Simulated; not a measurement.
## Bi-slab (2×2) on MoSe2 (√7×√7), twisted by 220.9° (MoSe2 trigonal-prismatic (1H); the planes next to the gap being Se below and Bi above; layers strained to one cell); the local minimum reached from a spacing of 2.8 Å, and another start can end elsewhere

Method: PBE+D3(BJ) (plane waves to 420 eV, PAW). Spin–orbit coupling is left out; the runs are not spin-polarised; with elements this heavy it can move edges by tenths of an eV. Its k-point mesh 5×5×1, Fermi–Dirac width 0.05 eV. A dipole correction is on.

- gap between facing atomic planes = 3.09 Å
- step of the vacuum level across the stack (top less bottom) = -0.19 eV
- in-plane strain of Bi-slab against the same thin slab relaxed alone = -2.0 %
- interaction energy of the frozen layers = -28.3 meV/Å²
- interaction energy without the D3 term at this geometry = +2.8 meV/Å²
- work functions of the lower and upper faces = 4.04 and 3.84 eV
- electron and hole barriers of MoSe2, by shifting the isolated sheet's edges rigidly with the potential inside it = 0.30 and 1.25 eV
- work function of the free Bi-slab face = 3.83 eV
- electron barrier by the Schottky–Mott rule, from the layers frozen as in the stack = 0.11 eV

```xyz
45
Lattice="8.6841 0.0000 0.0000 -4.3420 7.5207 0.0000 0.0000 0.0000 33.6400" Properties=species:S:1:pos:R:3 pbc="T T T"
Se     0.0000     5.0138     8.6864
Se    -2.4746     7.1675     8.6731
Se     2.4865     2.8730     8.6830
Se     3.1024     6.0800     8.6731
Se     4.9528     0.7169     8.6830
Se     5.5868     3.9308     8.6830
Se    -0.6279     1.7939     8.6731
Mo    -0.6215     6.8025    10.3617
Mo     1.2358     1.4408    10.3431
Mo     1.8599     4.6577    10.3617
Mo     6.8184     0.3498    10.3431
Mo     4.3420     2.5069    10.3671
Mo     4.9719     5.7300    10.3431
Mo    -1.2383     3.5811    10.3617
Se     0.0000     5.0138    12.0485
Se    -2.4901     7.1801    12.0137
Se     2.4744     2.8657    12.0424
Se     3.1212     6.0871    12.0137
Se     4.9651     0.7101    12.0424
Se     5.5866     3.9449    12.0424
Se    -0.6311     1.7741    12.0137
Bi     0.0799     2.5744    15.1719
Bi    -2.1526     6.1642    15.1719
Bi     4.3420     2.5069    15.1391
Bi     2.0726     6.3027    15.1719
Bi     0.0000     0.0000    16.7840
Bi    -2.1589     3.6804    16.9027
Bi     4.2668     0.0294    16.9027
Bi     2.2341     3.8108    16.9027
Bi     6.5150     1.2134    19.3522
Bi     4.3758     5.0355    19.3522
Bi     2.1353     1.2718    19.3522
Bi     0.0000     5.0138    19.3548
Bi    -0.0309     2.5133    21.0706
Bi    -2.1500     6.2908    21.0706
Bi     4.3420     2.5069    21.0299
Bi     2.1809     6.2372    21.0706
Bi     0.0000     0.0000    23.5657
Bi    -2.1710     3.7603    23.5639
Bi     4.3420     0.0000    23.5639
Bi     2.1710     3.7603    23.5639
Bi     6.5131     1.2534    25.2799
Bi     4.3420     5.0138    25.2799
Bi     2.1710     1.2534    25.2799
Bi     0.0000     5.0138    25.2802
```
